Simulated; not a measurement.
Take GaAgS2 in the chalcopyrite structure (space group I-42d, No. 122) as the base.

```yaml
crystal:
  lattice:
    - [-2.82565, 2.82565, 5.24939]
    - [2.82565, -2.82565, 5.24939]
    - [2.82565, 2.82565, -5.24939]
  atoms:
    - { symbol: Ag, position: [0.75000, 0.25000, 0.50000] }
    - { symbol: Ag, position: [0.00000, 0.00000, 0.00000] }
    - { symbol: Ga, position: [0.25000, 0.75000, 0.50000] }
    - { symbol: Ga, position: [0.50000, 0.50000, 0.00000] }
    - { symbol: S, position: [0.15673, 0.12500, 0.53173] }
    - { symbol: S, position: [0.59327, 0.62500, 0.46827] }
    - { symbol: S, position: [0.37500, 0.84327, 0.96827] }
    - { symbol: S, position: [0.87500, 0.40673, 0.03173] }
```

Cartesian axes are those of the cell as printed.

The values are results of an electronic-structure code, PBEsol, PAW, cutoff 420 eV, no spin-orbit coupling, not measurements.

Strains are applied to the cell and any free atomic positions relax; under biaxial strain the out-of-plane vector relaxes too.

One change was made to it. Results:

```json
[
 {"quantity": "electron mass", "base": "0.12 mₑ along c, 0.14 mₑ across (at Γ)", "after": "0.12 mₑ along z, 0.14 mₑ across (at Γ)"},
 {"quantity": "valence-band top at Γ (three highest levels, from the VBM)", "base": "0.00, -0.26, -0.26 eV", "after": "0.00, -0.25, -0.26 eV"},
 {"quantity": "hole mass", "base": "0.14 mₑ along c, 1.1 mₑ across (at Γ)", "after": "0.15 mₑ along z, 1.1 mₑ across (at Γ)"},
 {"quantity": "gap character", "base": "direct at Γ", "after": "direct at Γ"},
 {"quantity": "pressure (mean of the normal stresses, compression positive)", "base": "0.0 kbar", "after": "2.2 kbar"}
]
```

### Question
What was done to the base?
A) biaxial strain +3.42 %, plane normal [001], relaxed out of plane
B) biaxial strain +0.74 %, plane normal [001], relaxed out of plane
C) uniaxial strain ε_xx = −0.29 %
D) uniaxial strain ε_yy = +2.87 %
E) uniaxial strain ε_zz = −0.99 %

### Answer
C, uniaxial strain ε_xx = −0.29 %. For comparison, the valence-band top at Γ in the other runs: biaxial strain +0.74 %, plane normal [001], relaxed out of plane gives 0.00, -0.28, -0.28 eV; biaxial strain +3.42 %, plane normal [001], relaxed out of plane gives 0.00, -0.36, -0.36 eV; uniaxial strain ε_yy = +2.87 % gives 0.00, -0.22, -0.33 eV; uniaxial strain ε_zz = −0.99 % gives 0.00, -0.27, -0.27 eV.

Effective masses come from finite differences of ±0.01 Å⁻¹. Stability against distortions was not tested. Labels are those of the standard path for the cell's own space group.
